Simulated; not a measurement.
Functionals compared on the (011) surface of theta Al2O3 (a metastable polymorph) in its 1x1 cell (cut with top plane 2 O, bottom plane 2 O), outermost plane spacing 0.11 Å in the ideal cut (in the relaxation 8 Al–O bonds formed; 12 Al–O bonds broke), in the program (plane waves, PAW). The structure was relaxed with PBE; the other rows are single points on it. Cutoff 420 eV (500 eV for r2SCAN).

Slab: 90 atoms, Al36O54, 11.3 Å thick at the start; k 4x3x1, smearing 0.025 eV, dipole-corrected; all atoms relaxed; held to the start's symmetry, so lower structures may exist; no spin, no spin-orbit, no U. These notes are the PBE run's.

```tsv
functional	gap of the slab on its k-mesh (eV)	highest filled level below the top vacuum level (eV)	rough cost of the single point
PBE	2.71	6.43	–
LDA	2.61	6.76	about 10 core-minutes (a rough figure)
PBEsol	2.64	6.48	about 12 core-minutes (a rough figure)
RPBE	[?]	[?]	very roughly 17 core-minutes
r2SCAN	3.35	6.74	very roughly 26 core-minutes
```

Problem. Complete the blanks.

Solution. 
- RPBE, gap of the slab on its k-mesh (eV): 2.82
- RPBE, highest filled level below the top vacuum level (eV): 6.29

The program is a code for electronic structure.
